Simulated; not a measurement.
Consider Co2Si (space group Pnma, No. 62; ferromagnetic).

```
Co2Si
1.0
    4.85225     0.00000     0.00000
    0.00000     3.70412     0.00000
    0.00000     0.00000     6.96672
Co Si
8 4
Direct
  0.53539   0.25000   0.77898
  0.03539   0.25000   0.72102
  0.46461   0.75000   0.22102
  0.96461   0.75000   0.27898
  0.17263   0.25000   0.06332
  0.67263   0.25000   0.43668
  0.82737   0.75000   0.93668
  0.32737   0.75000   0.56332
  0.70102   0.25000   0.10394
  0.20102   0.25000   0.39606
  0.29898   0.75000   0.89606
  0.79898   0.75000   0.60394
```

Cartesian axes are those of the cell as printed.

All numbers come from DFT with r2SCAN, PAW potentials and a 500 eV plane-wave cutoff, spin-orbit coupling left out.

For the base:

```
Property              Result
-------------------  -------
Largest site moment  1.07 μB
```

One thing is altered: the cell is stretched by 3.47 % along z with no lateral relaxation, atoms relaxed at fixed cell.

**Question.** What happens to the largest site moment?

**Answer.** The largest site moment grows by 0.063 μB (1.07 μB → 1.14 μB).

**Question.** How does this affect the largest internal atomic displacement?

**Answer.** The largest internal atomic displacement comes out as 0.028 Å.

**Question.** What happens to the energy relative to the base?

**Answer.** The energy rises by 14 meV/atom.

Other magnetic orders, which the real material may have, were not ruled out. Without a gap, meshes like the base's 8×10×6 leave anisotropic stresses uncertain by several tenths of a GPa, and small strain energies with them. The base cell is fully relaxed; only the stretched cell carries an imposed strain. Whether these cells are dynamically stable was not tested.
